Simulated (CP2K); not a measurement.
CP2K 2026.2, DFT, PBE, Gaussian and plane waves, DZVP-MOLOPT bases, GTH-PBE potentials: wurtzite AlN, atoms displaced, 4 atoms. Basis and mesh were picked for this test and aren't claimed converged.

```text
&GLOBAL
  PROJECT run
  RUN_TYPE ENERGY_FORCE
  PRINT_LEVEL LOW
  &TIMINGS
    THRESHOLD 0.005
  &END TIMINGS
&END GLOBAL
&FORCE_EVAL
  METHOD Quickstep
  &DFT
    BASIS_SET_FILE_NAME BASIS_MOLOPT
    POTENTIAL_FILE_NAME GTH_POTENTIALS
    &QS
      METHOD GPW
      EPS_DEFAULT 1.0E-12
    &END QS
    &MGRID
      CUTOFF 400
      REL_CUTOFF 50
    &END MGRID
    &XC
      &XC_FUNCTIONAL PBE
      &END XC_FUNCTIONAL
    &END XC
    &SCF
      SCF_GUESS ATOMIC
      EPS_SCF 1.0E-6
      MAX_SCF 150
      &DIAGONALIZATION
        ALGORITHM STANDARD
      &END DIAGONALIZATION
      &MIXING
        METHOD BROYDEN_MIXING
        ALPHA 0.4
        NBUFFER 8
      &END MIXING
    &END SCF
    &KPOINTS
      SCHEME MONKHORST-PACK 4 4 4
      GAMMA_CENTERED T
    &END KPOINTS
  &END DFT
  &SUBSYS
    &CELL
      A 3.11200000 0.00000000 0.00000000
      B -1.55600000 2.69507100 0.00000000
      C 0.00000000 0.00000000 4.98200000
    &END CELL
    &COORD
      SCALED
      Al 0.00751300 0.00627000 0.99435000
      Al 0.34174800 0.66942000 0.49257600
      N 0.34069500 0.66906600 0.10985400
      N 0.99636900 0.00522400 0.61572500
    &END COORD
    &KIND Al
      ELEMENT Al
      BASIS_SET DZVP-MOLOPT-SR-GTH-q3
      POTENTIAL GTH-PBE-q3
    &END KIND
    &KIND N
      ELEMENT N
      BASIS_SET DZVP-MOLOPT-SR-GTH-q5
      POTENTIAL GTH-PBE-q5
    &END KIND
  &END SUBSYS
  &PRINT
    &FORCES ON
      NDIGITS 10
    &END FORCES
  &END PRINT
&END FORCE_EVAL
```

The program reports basis functions: 52.

Machine: one whole node, AMD EPYC (Zen 5), 96 cores on 1 socket, no SMT, 12 L3 cache groups; 94 cores' worth of CPU time may be used.

Wall times, medians of two to five repeats, each run alone on the node (launch to exit). Unless noted, each process is bound to its own block of adjacent cores. Build: conda-forge: MPICH, OpenMP, OpenBLAS, FFTW, ScaLAPACK, ELPA, COSMA, DBCSR on BLAS. Other compilers and libraries give other times. Scratch files lie in a memory file system.

Started as
```bash
OMP_NUM_THREADS=1 mpirun -np 64 cp2k.psmp -i run.inp
```
(64 ranks) it takes 5.9 s and 11 SCF steps.

Q: Estimate the wall time with 62 ranks.

A: About 12 s (2 runs within 1 %): 2.0× as long, on 62 cores in place of 64, so 1.9× the core-time. The largest move is in message passing and waiting (mp_*): 3.4 s to 7.0 s. Change in the result: energy equal as printed, forces (largest component) under 0.001 meV/Å.
